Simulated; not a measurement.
```yaml
crystal:
  lattice:
    - [3.57021, 0.00000, 0.00000]
    - [0.00000, 3.57021, 0.00000]
    - [0.00000, 0.00000, 27.03723]
  atoms:
    - { symbol: Ga, position: [0.00000, 0.00000, 0.00583] }
    - { symbol: N, position: [0.50000, 0.00000, 0.04251] }
    - { symbol: Ga, position: [0.50000, 0.50000, 0.07903] }
    - { symbol: N, position: [0.00000, 0.50000, 0.11579] }
    - { symbol: Ga, position: [0.00000, 0.00000, 0.15248] }
    - { symbol: N, position: [0.50000, 0.00000, 0.18919] }
    - { symbol: Ga, position: [0.50000, 0.50000, 0.22590] }
    - { symbol: N, position: [0.00000, 0.50000, 0.26259] }
    - { symbol: Ga, position: [0.00000, 0.00000, 0.29935] }
    - { symbol: N, position: [0.50000, 0.00000, 0.33586] }
    - { symbol: Ga, position: [0.50000, 0.50000, 0.37255] }
    - { symbol: N, position: [0.00000, 0.50000, 0.40897] }
    - { symbol: In, position: [0.00000, 0.00000, 0.45586] }
    - { symbol: N, position: [0.50000, 0.00000, 0.50249] }
    - { symbol: In, position: [0.50000, 0.50000, 0.54919] }
    - { symbol: N, position: [0.00000, 0.50000, 0.59585] }
    - { symbol: In, position: [0.00000, 0.00000, 0.64252] }
    - { symbol: N, position: [0.50000, 0.00000, 0.68919] }
    - { symbol: In, position: [0.50000, 0.50000, 0.73585] }
    - { symbol: N, position: [0.00000, 0.50000, 0.78253] }
    - { symbol: In, position: [0.00000, 0.00000, 0.82918] }
    - { symbol: N, position: [0.50000, 0.00000, 0.87589] }
    - { symbol: In, position: [0.50000, 0.50000, 0.92251] }
    - { symbol: N, position: [0.00000, 0.50000, 0.96941] }
```

Calculation: PBE (plane waves to 420 eV, PAW). Scalar-relativistic, without spin–orbit coupling; PBE gaps are too small against experiment. Its k-point mesh 9×9×1, Fermi–Dirac width 0.01 eV.

Question: This cell holds two materials in layers. Name them, and give its gap.

Answer: A (001) superlattice of 6 double layers of GaN and 6 of InN (both in the zinc blende type), in-plane lattice that of InN; the cell holds Ga6N12In6 (GaN and InN held in this type, which need not be the stable form). PBE gives bulk zinc blende InN no gap and puts its s-like conduction level below the valence top, so the small gap here is a result of PBE's band order and no guide to the real one.
```
Item                                                                                     Result
----------------------------------------------------------------------  -----------------------
strain of bulk GaN held on this lattice, in plane and along the normal  +11.00 %, then -12.73 %
PBE gap of the superlattice over the mesh and listed points off it                      0.07 eV
```
